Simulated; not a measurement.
# SrCoO3, pressure series

The reference is SrCoO3 in the cubic perovskite structure (space group Pm-3m, No. 221; a = 3.7694 Å; ferromagnetic).

Cell and atoms are relaxed at each pressure.

Computed with PBEsol, PAW, 420 eV (no spin-orbit coupling).

| P (GPa) | V (Å³/atom) |
|---|---|
| -2.00 | 10.840 |
| -1.00 | 10.774 |
| 0.29 | 10.694 |
| 0.68 | 10.670 |
| 1.50 | 10.621 |
| 3.00 | 10.535 |
| 5.00 | 10.425 |
| 7.50 | 10.297 |
| 10.00 | 10.177 |

A third-order Birch–Murnaghan fit to these points gives V₀ = 10.71 Å³/atom, B₀ = 173 GPa and B₀′ = 4.8. At pressure 10 GPa the volume is 95.0 % of V₀.

Load acts through the strain it causes; cell and atoms are relaxed under it. Stability against distortions was not tested. No other phases were tried under pressure. No Hubbard U is applied and the magnetic state is the run's own (SrCoO3 ferromagnetic); small cells can't hold the antiferromagnetic order that many such compounds have, so gaps and moments can be off. Many cubic perovskites are stable only at high temperature; tilts and polar distortions were not tested.
